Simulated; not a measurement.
# V_Ca in rock-salt CaO

Method: PBE, PAW (plane waves to 420 eV). The supercell holds 64 host sites (2×2×2 repeats of the unit cell), with a 2×2×2 shifted k-point sampling for the final energies. Site at the start: the Ca site. Charged cells carry a point-charge image correction with potential alignment at far atoms. Dielectric constants: PBE linear response of the host. Host gap at this level: 3.66 eV. Finite-size and sampling errors can reach tenths of an eV here. PBE underestimates the host's gap, which shifts levels and can delocalise carriers. Spin–orbit coupling is left out. Each state is the lowest found from its start.

Formation energies E_f are given with the Fermi level at the valence-band maximum. Chemical conditions: Ca-rich (Δμ(Ca) = 0.00 eV; only phases computed here count, gases as isolated molecules at 0 K); O-rich (Δμ(Ca) = -5.89 eV; only phases computed here count, gases as isolated molecules at 0 K). Reference phases: Ca: fcc Ca.

```csv
charge,moment (μB),point group,largest move off a lattice site (Å),image correction with alignment (eV),"E_f, Ca-rich (eV)","E_f, O-rich (eV)",above the lowest spin state (eV)
+1*,1.0,–,0.17,–,–,–,0.00
+1*,2.9,–,0.17,–,–,–,0.01
0*,2.0,–,0.16,–,–,–,0.00
0†,not spin-polarised,–,0.16,–,–,–,0.15
−1†,1.0,–,0.16,0.42,–,–,0.00
−1†,1.0,–,0.16,0.42,–,–,0.00
−2,not spin-polarised,Oh,0.16,1.06,8.58,2.69,0.00
```

* At this level the carrier isn't localised at the defect: at charge +1 holes occupy the valence band; at charge 0 holes occupy the valence band. Such a state is shallow or no state of the defect, and this cell gives it no level.

† Not settled in this cell, so no level is given: charge 0 without spin polarisation and charge −1: a level filled in part, carriers not clearly localised.

Point groups are those of the whole cell at tolerances of 0.03 and 0.1 Å ("near" where only the looser one holds); none is given for unsettled states.

Starting moments that weren't kept: charge −1 began with 3 μB and ended with 1.0.

All states together cost around 4 core-hours (rough).
